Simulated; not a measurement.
Partial pair distribution functions of a relaxed model of amorphous Ge₁₂Sb₁₂Te₃₀N₆, broadened by 0.06 Å; density 6.10 g/cm³. Level of theory: PBE-D3(BJ), scalar-relativistic without spin-orbit coupling, PAW (unnamed code default set, large-core Te) (plane waves to 420 eV).

A CHGNet melt-quench gave the starting glass, which DFT then relaxed. N atoms were pushed apart under 1.9 Å during the dynamics, to hinder bonds among them. The hot cell started wider than the set density and was brought back towards it in steps. It is the lowest in DFT energy of 3 quenches. It is a model cell: composition and starting density were chosen by hand, and all elements were melted together. The geometry includes D3(BJ) dispersion. Its density started from a set value of 6.27 and ended at 6.10 g/cm³. Cooling (nominally 140 K/ps over its main leg) ran many orders faster than in experiment, which tends to leave more defects and strain. Values belong to this one cell and scatter from quench to quench. Volume and shape were free in the relaxation. On a 2×2×2 Γ-centred mesh force components of up to 0.24 eV/Å stay, since the relaxation ran on one k-point at (1/4, 1/4, 1/4).

```csv
r (Å),g Sb-Te,g Ge-Te,g Ge-Ge,g Sb-Sb
2.40,0.00,0.00,0.00,0.00
2.50,0.00,0.22,0.00,0.00
2.60,0.00,2.58,0.00,0.00
2.70,0.11,3.92,0.00,0.00
2.80,1.88,2.33,0.02,0.00
2.90,4.69,1.80,0.75,0.00
3.00,3.71,1.47,2.89,0.00
3.10,2.66,1.28,3.13,0.00
3.20,2.16,1.21,1.79,0.18
3.30,2.61,0.86,1.76,1.14
3.40,2.02,0.60,3.44,1.18
3.50,1.49,0.77,2.52,1.89
3.60,1.09,1.00,1.46,1.69
3.70,0.60,1.39,1.10,0.52
3.80,0.53,1.22,0.15,0.83
3.90,0.53,1.23,0.00,0.36
4.00,0.39,1.14,0.10,1.04
4.10,0.38,0.83,0.73,2.06
4.20,0.57,1.00,0.85,2.38
4.30,0.31,0.84,0.46,2.67
4.40,0.70,0.90,0.55,2.16
4.50,0.91,1.05,1.22,2.00
4.60,0.84,1.08,0.71,1.50
4.70,0.55,0.97,0.71,0.29
4.80,0.89,0.66,1.08,0.54
4.90,0.94,0.54,2.35,0.12
5.00,0.76,0.57,1.53,0.14
5.10,0.86,0.56,0.09,0.91
5.20,0.94,0.70,0.00,0.37
5.30,0.78,0.70,0.09,0.06
5.40,0.66,0.96,0.80,0.67
5.50,0.72,0.97,1.22,0.91
5.60,1.09,0.69,0.43,0.82
5.70,1.10,0.78,0.67,0.55
5.80,1.11,1.14,0.91,0.43
5.90,1.27,1.44,0.27,0.81
```

Within 3.24 Å each Sb has 2.92 Te neighbours on average.
